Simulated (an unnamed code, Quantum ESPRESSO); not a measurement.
## NbC (Fm-3m, 2 atoms in the cell) computed with different codes at matched settings

Self-consistent single point.

```yaml
crystal:
  lattice:
    - [0.00000, 2.22632, 2.22632]
    - [2.22632, 0.00000, 2.22632]
    - [2.22632, 2.22632, 0.00000]
  atoms:
    - { symbol: Nb, position: [0.00000, 0.00000, 0.00000] }
    - { symbol: C, position: [0.50000, 0.50000, 0.50000] }
```

Shared settings, as the unnamed code writes them: kpoints.mp_grid.grid = 10 10 10; magnetization.spin_orbit = true; scf.occupations.method = gaussian; scf.occupations.width = 0.1 eV. Potentials and cutoffs stand in the table.

```tsv
code	model	pressure (GPa)	cutoff
Quantum ESPRESSO	PBE, spin-orbit coupling, PseudoDojo fully relativistic norm-conserving (PBE) pseudopotentials	7.16	85 Ry
unnamed code	PBE with spin-orbit coupling, PAW files	6.55	420 eV
```

The spread over the programs that give each value: pressure within 0.61 GPa.

The unnamed code's pressure is given at a fixed set of plane waves, as the other plane-wave codes print theirs; with its correction for the finite basis it is 6.71 GPa.

The starting cell comes from a database of computed structures (which also holds hypothetical and non-ambient phases and stackings), without a prior relaxation at this level. Its lattice was rescaled by a random factor within 2.5 % of one.

Left out of this page: ABINIT (failed or unconverged); Elk, FLEUR and SIESTA (not drawn, or without a comparable value).

Keys are those of the unnamed code.
